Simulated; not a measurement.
Starting geometry of a relaxation of a model of amorphous W24Si24, as a machine-learned potential (CHGNet) left it. It is a model cell: composition and starting density were chosen by hand, and all elements were melted together.

```xyz
48
Lattice="9.0075 0.0000 0.0000 0.0000 9.0075 0.0000 0.0000 0.0000 9.0075" Properties=species:S:1:pos:R:3 pbc="T T T"
W      5.3963     2.5224     6.6770
W      8.1248     5.7248     8.2901
W      2.8369     2.5099     4.7522
W      2.8866     4.1912     7.0366
W      7.3049     0.4553     6.2411
W      4.9808     1.0711     4.2944
W      3.7127     5.8089     0.4738
W      2.4942     5.7514     4.7027
W      0.7762     1.5796     2.8661
W      5.6623     0.8421     0.0361
W      2.3578     8.6661     6.0278
W      4.8164     7.3933     4.8885
W      2.9079     1.5857     7.7795
W      0.2351     3.0903     7.5203
W      0.4427     7.9423     4.2024
W      5.5028     5.2863     7.4526
W      3.4695     1.3129     1.6927
W      7.2972     6.5465     5.3584
W      7.9203     6.9192     2.1254
W      4.9356     4.3303     4.8088
W      2.6145     3.9781     2.4073
W      7.3735     2.4088     4.1748
W      5.3455     3.3015     2.2829
W      8.5259     4.0208     1.6075
Si     1.2601     6.0777     2.4723
Si     1.3927     4.9149     0.0855
Si     1.2073     8.4024     1.6602
Si     6.2266     5.3860     0.9880
Si     1.4330     2.4616     0.6385
Si     7.3832     1.6974     1.7378
Si     0.6533     3.8609     4.0423
Si     2.7901     8.8950     3.5988
Si     7.3221     4.1297     6.1084
Si     5.1014     8.3011     2.2149
Si     4.7445     0.0950     6.7655
Si     6.4520     7.6058     7.7002
Si     4.4108     3.2912     8.9617
Si     3.4365     6.6773     7.0361
Si     0.5179     1.5076     5.3943
Si     0.5501     5.2157     6.1634
Si     7.9379     8.6908     0.3385
Si     0.5380     0.6189     7.8287
Si     6.9406     3.2461     8.6698
Si     3.4512     8.3318     0.0248
Si     7.0100     8.6404     3.7897
Si     7.0331     4.8986     3.4556
Si     0.1138     7.5643     6.7707
Si     4.3985     5.8757     2.8771
```

Level of theory: PBE, scalar-relativistic without spin-orbit coupling (plane waves to 420 eV, PAW). Sampling: one k-point at (1/4, 1/4, 1/4); Fermi-Dirac width 0.1 eV; no spin polarisation. One k-point is coarse where levels lie close to the Fermi energy, as here: forces can move by some tenths of an eV/Å on a denser mesh. The cell may change its volume, not its shape.

Cut-offs for bonds: W-W 3.54 Å, W-Si 3.18 Å, Si-Si 2.66 Å.

Task: What does the relaxation do?

Result: The energy falls by 55 meV/atom in 14 steps, and the largest force component goes from 1.10 to 0.020 eV/Å. The run converged. The volume changes by -0.1 %, to 730.4 Å³ (the energy change holds a step of up to some meV/atom where a fresh plane-wave basis is taken at the new cell). Stress components of up to 1.9 GPa stay. Mean coordination at one set of cut-offs (metal atoms count anions alone where O, N, F or Cl are present): W 12.79 to 12.54, Si 7.54 to 7.04.

Task: How do the atoms move (Å, apart from the cell's own change and a common shift)?

Result: 
```tsv
atom	dx	dy	dz
Si34	0.23	-0.37	-0.84
Si44	-0.70	-0.19	0.10
Si32	0.10	-0.45	-0.02
W23	0.31	-0.21	-0.17
W3	-0.17	0.13	0.32
Si25	-0.19	-0.05	0.32
Si30	0.31	-0.08	-0.11
W6	-0.28	0.09	-0.13
Si41	0.00	-0.26	-0.18
Si48	-0.14	0.24	0.15
W10	0.19	0.18	-0.15
Si45	-0.28	-0.08	-0.06
Si27	-0.27	0.11	0.01
W12	0.07	-0.03	0.26
Si33	0.21	-0.11	-0.12
W14	0.24	0.03	0.08
W20	-0.08	-0.07	-0.22
Si35	-0.04	0.21	-0.10
Si37	-0.16	-0.03	0.17
Si36	-0.19	0.04	-0.13
W8	-0.07	0.09	0.20
W15	-0.07	0.21	0.04
Si29	0.15	0.11	0.12
W21	0.10	0.17	0.07
Si40	0.05	-0.01	0.20
W16	0.13	-0.03	-0.14
W9	0.16	0.08	0.07
W22	-0.12	-0.09	-0.10
W17	0.09	-0.14	-0.05
Si26	0.07	0.16	0.02
W1	0.00	0.16	-0.02
Si43	0.14	0.06	-0.05
W4	0.11	-0.02	0.09
W13	0.06	-0.08	0.11
W7	0.13	0.00	0.06
W5	-0.05	0.05	-0.11
Si38	0.00	-0.03	0.13
W2	0.02	0.12	0.03
W11	-0.02	-0.08	0.09
Si31	-0.11	0.02	0.05
W24	0.11	0.03	0.06
Si46	-0.06	0.06	-0.08
Si28	0.05	0.03	-0.04
Si42	-0.04	0.02	0.06
Si39	-0.05	-0.04	0.04
W18	0.05	-0.03	-0.04
W19	-0.01	0.04	0.00
Si47	0.00	0.03	0.01
```
